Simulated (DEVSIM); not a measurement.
System: TiN/Ta2O5/n-Si capacitor, at 300 K.

Layer 1 from the left is Ta2O5, thickness (nm) 3.30. Layer 2 from the left is Si, thickness (nm) 6300, Nd (cm⁻³) 8.4e15.

Metal gate on the left, work function 4.7 eV. Fixed charge at the semiconductor interface 0 cm⁻² (in units of +e); no interface traps.

The device is made up for the run: typed textbook-type constants, with dimensions and the other settings drawn at random. Values at 300 K.

Ta2O5: gap (eV) 4.4, affinity (eV) 3.3, permittivity 24. Si: gap (eV) 1.124, affinity (eV) 4.05, permittivity 11.7, Nc (cm⁻³) 2.86e19, Nv (cm⁻³) 3.1e19.

DEVSIM, 1D Poisson equation in equilibrium, Boltzmann statistics, complete ionisation; no quantum confinement or tunnelling. Metal contacts follow the ideal Schottky-Mott rule: no Fermi-level pinning, no interface dipoles.

What does the simulation give for the threshold voltage (band bending 2φF), the flat-band voltage?

threshold voltage (band bending 2φF) -0.27 V; flat-band voltage 0.44 V.
